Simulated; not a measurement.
A 192-atom cell of Ge on the Al site (broken-bond start) in wurtzite AlN, charge −1, off equilibrium (a step of a relaxation). Level of theory: PBE, PAW (plane waves to 420 eV). Γ-point k-points, no spin polarisation. The relaxation began from host sites, with small random moves. Other starts of this defect can end lower.

```
192
Lattice="12.521 0.000 0.000 0.000 10.844 0.000 0.000 0.000 15.054" Properties=species:S:1:pos:R:3 pbc="T T T"
Ge    -0.051     0.936     5.296
Al     0.020     3.644     2.447
Al     1.622     0.883     2.494
Al     1.550     4.513     5.062
N      0.004     1.857     1.935
N      0.041     3.601     4.452
N      1.534     0.855     4.397
N      1.564     4.526     1.898
Al     0.007     1.803    10.025
Al    -0.044     3.581     7.491
Al     1.621     0.926     7.513
Al     1.571     4.511    10.022
N      0.010     1.798     6.978
N     -0.003     3.620     9.422
N      1.559     0.898     9.426
N      1.616     4.492     6.937
Al    -0.001     1.807    15.031
Al    -0.006     3.609    12.535
Al     1.571     0.906    12.525
Al     1.561     4.524    15.046
N      0.001     1.808    11.946
N      0.008     3.617    14.443
N      1.560     0.907    14.440
N      1.556     4.515    11.937
Al     0.000     7.221     5.008
Al    -0.008     9.039     2.497
Al     1.567     6.334     2.497
Al     1.517     9.904     5.005
N     -0.008     7.228     1.897
N      0.029     9.004     4.369
N      1.566     6.320     4.403
N      1.571     9.946     1.897
Al     0.006     7.229    10.029
Al    -0.004     9.030     7.508
Al     1.557     6.323     7.516
Al     1.562     9.948    10.018
N      0.005     7.221     6.918
N     -0.001     9.041     9.421
N      1.566     6.322     9.437
N      1.620     9.936     6.943
Al     0.000     7.220    15.039
Al    -0.003     9.044    12.527
Al     1.563     6.322    12.539
Al     1.573     9.940    15.035
N     -0.006     7.233    11.932
N     -0.005     9.034    14.453
N      1.564     6.329    14.455
N      1.556     9.942    11.937
Al     3.171     1.787     5.042
Al     3.125     3.614     2.502
Al     4.697     0.899     2.487
Al     4.696     4.511     5.009
N      3.139     1.806     1.905
N      3.120     3.565     4.379
N      4.699     0.897     4.405
N      4.694     4.527     1.901
Al     3.138     1.812    10.020
Al     3.132     3.619     7.521
Al     4.696     0.910     7.519
Al     4.698     4.511    10.027
N      3.099     1.856     6.904
N      3.125     3.615     9.436
N      4.687     0.905     9.425
N      4.690     4.524     6.916
Al     3.124     1.808    15.047
Al     3.134     3.617    12.539
Al     4.701     0.903    12.538
Al     4.703     4.522    15.043
N      3.136     1.808    11.931
N      3.137     3.621    14.448
N      4.696     0.913    14.447
N      4.695     4.525    11.942
Al     3.139     7.232     5.003
Al     3.127     9.041     2.488
Al     4.703     6.329     2.498
Al     4.691     9.934     5.000
N      3.133     7.230     1.893
N      3.131     9.038     4.401
N      4.700     6.326     4.403
N      4.702     9.934     1.898
Al     3.135     7.237    10.024
Al     3.132     9.028     7.516
Al     4.693     6.330     7.520
Al     4.699     9.938    10.014
N      3.124     7.235     6.923
N      3.128     9.036     9.437
N      4.698     6.328     9.420
N      4.697     9.948     6.918
Al     3.138     7.229    15.044
Al     3.132     9.029    12.526
Al     4.699     6.330    12.538
Al     4.689     9.945    15.038
N      3.134     7.236    11.934
N      3.138     9.039    14.443
N      4.691     6.333    14.444
N      4.689     9.939    11.944
Al     6.266     1.814     5.002
Al     6.261     3.623     2.491
Al     7.826     0.898     2.502
Al     7.833     4.515     5.008
N      6.258     1.798     1.902
N      6.255     3.609     4.405
N      7.834     0.906     4.410
N      7.828     4.526     1.899
Al     6.255     1.813    10.018
Al     6.259     3.622     7.517
Al     7.832     0.906     7.519
Al     7.822     4.524    10.016
N      6.261     1.802     6.912
N      6.267     3.621     9.427
N      7.819     0.898     9.425
N      7.826     4.527     6.919
Al     6.269     1.804    15.039
Al     6.256     3.613    12.539
Al     7.834     0.902    12.534
Al     7.825     4.511    15.035
N      6.266     1.801    11.942
N      6.257     3.607    14.450
N      7.829     0.896    14.447
N      7.818     4.522    11.938
Al     6.268     7.225     5.001
Al     6.265     9.044     2.493
Al     7.834     6.327     2.497
Al     7.830     9.936     5.010
N      6.254     7.226     1.907
N      6.256     9.044     4.409
N      7.829     6.334     4.413
N      7.822     9.945     1.895
Al     6.267     7.229    10.016
Al     6.255     9.038     7.520
Al     7.818     6.329     7.512
Al     7.830     9.934    10.027
N      6.258     7.235     6.913
N      6.259     9.029     9.433
N      7.829     6.319     9.434
N      7.824     9.948     6.916
Al     6.260     7.235    15.047
Al     6.265     9.041    12.537
Al     7.820     6.323    12.524
Al     7.834     9.942    15.039
N      6.265     7.236    11.937
N      6.268     9.041    14.446
N      7.823     6.317    14.447
N      7.823     9.948    11.937
Al     9.364     1.854     5.031
Al     9.398     3.616     2.499
Al    10.947     0.874     2.546
Al    10.944     4.498     5.059
N      9.394     1.798     1.901
N      9.351     3.598     4.369
N     10.930     0.852     4.396
N     10.952     4.510     1.898
Al     9.392     1.800    10.027
Al     9.393     3.619     7.520
Al    10.906     0.871     7.507
Al    10.960     4.526    10.024
N      9.417     1.759     6.943
N      9.389     3.623     9.425
N     10.964     0.904     9.425
N     10.997     4.500     6.960
Al     9.393     1.804    15.033
Al     9.390     3.614    12.540
Al    10.952     0.900    12.538
Al    10.964     4.515    15.040
N      9.386     1.801    11.932
N      9.384     3.615    14.440
N     10.953     0.912    14.445
N     10.961     4.511    11.934
Al     9.391     7.226     4.995
Al     9.388     9.028     2.493
Al    10.964     6.329     2.495
Al    10.981     9.932     5.058
N      9.387     7.237     1.902
N      9.387     9.029     4.412
N     10.952     6.318     4.410
N     10.964     9.935     1.902
Al     9.395     7.227    10.015
Al     9.390     9.035     7.522
Al    10.951     6.332     7.511
Al    10.956     9.938    10.031
N      9.395     7.226     6.912
N      9.394     9.038     9.420
N     10.962     6.324     9.422
N     10.942     9.996     6.904
Al     9.387     7.225    15.033
Al     9.382     9.034    12.530
Al    10.947     6.327    12.532
Al    10.961     9.941    15.033
N      9.399     7.230    11.934
N      9.398     9.040    14.451
N     10.950     6.324    14.453
N     10.955     9.931    11.937
```

Problem. Which atoms (counted from 1) feel the largest forces, and how much energy is released by the end of this relaxation?

Solution. 
```tsv
atom	Fx	Fy	Fz	size (eV/Å)
N151	-3.69	1.03	-1.35	4.06
N7	3.39	0.52	-1.35	3.69
Al2	-0.28	-0.55	2.79	2.85
N184	-0.67	-2.18	1.43	2.69
Ge1	1.60	1.69	0.83	2.47
Al148	1.77	-0.73	-1.49	2.43
```
Relaxation lowers the energy by 3.28 eV.
